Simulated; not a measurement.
Co on a Pd site (surface) in a 3x3 cell of the 1x1 (111) surface of fcc Pd

Calculation: PBE (plane waves to 420 eV, PAW).

Model: 36-atom slab, 6.8 Å thick at the start (thin: gaps and levels are the slab's own), 4x4x1 mesh, Fermi-Dirac 0.1 eV, dipole correction, 9 atoms held, the rest relaxed; held to the start's symmetry, so lower structures may exist; spin-polarised, no spin-orbit, no U.

```
Property                                                                               Result
----------------------------------------------------------------------------------  ---------
formation energy against hcp Co, ferromagnetic, fcc Pd                                0.26 eV
work function of the top face                                                         5.15 eV
change of the work function                                                         -0.087 eV
change of the step from the bottom to the top vacuum level, against the clean slab  -0.089 eV
energy released by relaxation                                                         0.17 eV
magnetic moment of the cell                                                           8.21 μB
inward move of the Co atom                                                             0.22 Å
```
